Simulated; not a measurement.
**Effect of Se vacancy, symmetric start on PbSe**

Base system: a 24-atom supercell of PbSe in the rock salt structure (space group Fm-3m, No. 225; a = 6.102 Å) at its relaxed geometry.

The change: one Se atom is removed, atoms relaxed at fixed cell.

Computed with PBEsol (PAW; 420 eV plane waves; no spin-orbit coupling), earlier PAW set. k-mesh 4×3×4 (Γ-centred); smearing 0.01 eV (Fermi–Dirac).

The pressure goes from zero to -0.9 GPa and the gap of the supercell goes from 0.17 eV to zero. The total moment of the cell comes out as 0.0 μB and the mean distance from the defect site to its nearest host atoms decreases by 0.15 bohr to 5.62 bohr.

Cost of the whole job for the changed cell (relaxation, final SCF and bands): very roughly 22 core-minutes.

The cell is small, so the values are those of an ordered compound at a high defect concentration; dilute-limit values will differ. The mesh was chosen for an insulator and is coarse for the gapless case. The defect started on the symmetric site and kept its symmetry, so it may sit on a saddle. With Pb present, leaving out spin-orbit coupling can change the band edges. Seeded moments were not kept for Se vacancy. The defect cell is spin-polarised and ends with 0.0 μB. A zero or small gap of PbSe can be the functional's error rather than a property of the material.
